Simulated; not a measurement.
Consider interstitial Cu in alpha quartz, charge state +1. Computed with PBE, PAW (plane waves to 420 eV).

Settings: 243 host sites, the relaxed PBE lattice, the Γ point alone, smearing 0.01 eV, spin-restricted, no image-charge correction. Static, classical nuclei. The charge state is imposed; whether it is stable for some Fermi level was not computed. Sites that were not tried may lie lower.

Barriers: single points on a 2×2×2 k-point mesh shifted by half a step along c at the bands' geometries.

The step: one Cu atom jumps by itself; the atom moves 1.89 Å along (0.05, 0.10, 0.33) of the unit cell; the moving atom starts with neighbours 2 O at 1.90 Å and ends with 2 O at 1.90 Å.

Problem. Estimate the migration barrier of this step that PBE, PAW returns for this input.

Solution. 0.088 eV, the same both ways. At the saddle the moving atom has neighbours O at 2.00, O at 2.08, O at 2.09, O at 2.31 Å. The check of the saddle point's order was inconclusive.
